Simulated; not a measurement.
Consider SiC in the zinc blende structure (space group F-43m, No. 216; a = 4.3798 Å). Axes: x, y, z lie along the cube axes.

Method: PBE, no SOC.

A first run, uniaxial strain ε_xx = +1.05 %, gives secant values C11 ≈ 380 GPa and C12 ≈ 120 GPa from its stress. A second run applies uniaxial stress, 2 GPa tension along x.

Question: What does linear elasticity predict for Young's modulus in the second run, and what does the run give?

Answer: Linear elasticity: (C11 − C12)(C11 + 2 C12)/(C11 + C12) = 320 GPa. The run gives 320 GPa; any difference comes from nonlinear terms at these strains and numerical noise.

Stability under load was not tested beyond the relaxation.
